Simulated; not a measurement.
Terminations of the (111)A surface of zinc-blende CdTe (Cd plane on top), measured from the surface '2x2 with 2 H on 4 top atoms'. Atoms come from or go to: C: graphite, Cd: hcp Cd, Cl: ½ Cl2(g), H: ½ H2(g), O: ½ O2(g), Si: silicon, Te: trigonal Te. ΔE is the energy of forming the row's surface from that one (negative: more stable at these reservoirs); the vacuum level's shift is aligned on the shared bottom. No zero-point or thermal terms. These are constructed structures in small cells; real faces may alloy, dewet or reconstruct in larger ones, and not all known structures of the face are among them. Slabs of about 17 Å with all that they carry, Fermi-Dirac smearing of 0.025 eV. Bottom of the slabs: H caps. Relaxed from the named starts with such symmetry as they have, on meshes of like density; energies extrapolated to zero smearing; no spin-orbit coupling, no U. Spin-polarised runs, if any, are marked in brackets, and their order is one that fits the cell; the others ran without spin. Where a second, spin-polarised start was run, the lower counts. A dash marks a value that is undefined for that row (no clear gap, or no work function of a gapped slab) or was not read reliably on its mesh.

Level of theory: PBE (plane waves to 420 eV, PAW).

| surface | atoms added per 1x1 | ΔE per 1x1 (eV) | slab gap (eV) | shift of the vacuum level (eV) | work function (eV) |
|---|---|---|---|---|---|
| 2x2 with 2 OH on 4 top atoms | +0.5 O | -1.19 | 1.09 | 0.08 | – |
| 2x2 with 2 Cl on 4 top atoms | +0.5 Cl, -0.5 H | -0.94 | … | 1.57 | – |
| 2x2 Cd adatom at H3 | +0.25 Cd, -0.5 H | 0.24 | – | -1.28 | 3.68 |
| 2x2 Si adatom at T4 (3 Cd–Si bonds formed) | -0.5 H, +0.25 Si | 0.33 | – | -0.64 | – |
| relaxed from the ideal Cd-terminated 1x1 (like top atoms buckled by 1.2 Å) | -0.5 H | 0.18 | – | -1.14 | 3.60 |
| 2x2 with 2 H on 4 top atoms | none | 0.00 | 1.15 | 0.00 | – |
| 2x2 Cd adatom at T4 (1 Cd–Te bonds broke) | +0.25 Cd, -0.5 H | 0.08 | – | -1.07 | – |
| CH3 on every top atom | +1 C, +2.5 H | … | – | 0.01 | 5.67 |
| 2x2 Te adatom at T1 [spin, 0.4 μB a cell] | -0.5 H, +0.25 Te | … | – | 0.71 | 5.30 |

Task: Complete the blanks.

Result: 
- 2x2 with 2 Cl on 4 top atoms, slab gap (eV): 0.99
- CH3 on every top atom, ΔE per 1x1 (eV): 0.05
- 2x2 Te adatom at T1 [spin, 0.4 μB a cell], ΔE per 1x1 (eV): 0.06
